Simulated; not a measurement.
The reference is As in the A7 type structure (space group R-3m, No. 166; a = 3.761 Å, c = 10.734 Å (hexagonal axes); layered). Axes: x lies along a and z along c of the hexagonal cell.

Calculations: DFT with r2SCAN+rVV10, PAW potentials and a 500 eV plane-wave cutoff, spin-orbit coupling left out.

Base values:

- Volume per atom: 21.91 Å³

One thing is altered: compressive biaxial strain of 1.38 % in the plane normal to [001], as in epitaxy on a mismatched substrate; the out-of-plane cell vector and the atoms relax.

Problem. What happens to the volume per atom?

Solution. The volume per atom goes up by 0.45 Å³ (21.91 Å³ → 22.36 Å³).

Without a gap, meshes like the base's 15×15×15 leave anisotropic stresses uncertain by several tenths of a GPa, and small strain energies with them. No phonon test of stability was made.
